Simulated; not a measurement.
Band-edge transport in semiconductors and insulators: compounds that share space group Pm-3m and stoichiometry, the program with r2SCAN, rigid bands; geometry: cell and atoms relaxed with PBEsol.

| Compound | volume per atom (Å³) | band gap | electron conductivity mass | hole conductivity mass | Seebeck coefficient, n-type 1e19 cm⁻³ |
|---|---|---|---|---|---|
| RbCaH3 | 17.9 | 3.75 eV | 0.52 mₑ | 2.1 mₑ | ? |
| KTaO3 | 12.7 | 2.64 eV | 0.45 mₑ | 1.99 mₑ | -375 μV/K |
| Ca3PN | 20.3 | 1.10 eV | 0.39 mₑ | 0.44 mₑ | -245 μV/K |
| SrTiO3 | 11.8 | ? | 0.68 mₑ | 1.79 mₑ | ? |
| KMgH3 | 12.6 | 3.25 eV | 0.38 mₑ | ? | -179 μV/K |

Some entries are withheld; supply them.


- RbCaH3, Seebeck coefficient, n-type 1e19 cm⁻³: -307 μV/K
- SrTiO3, band gap: 2.29 eV
- SrTiO3, Seebeck coefficient, n-type 1e19 cm⁻³: -406 μV/K
- KMgH3, hole conductivity mass: 0.76 mₑ

Masses are for dilute carriers at 300 K, harmonic means over directions unless an axis is named. Seebeck coefficients are for the stated density at 300 K, with one relaxation time for all states and whether or not that doping can be reached. Spin-orbit coupling is left out.

Formula and space group known from diffraction (Crystallography Open Database), not checked to be the room-temperature form: Ca3PN (Pm-3m), KMgH3 (Pm-3m), RbCaH3 (Pm-3m). The missing spin-orbit coupling matters most for KTaO3 (Pm-3m).
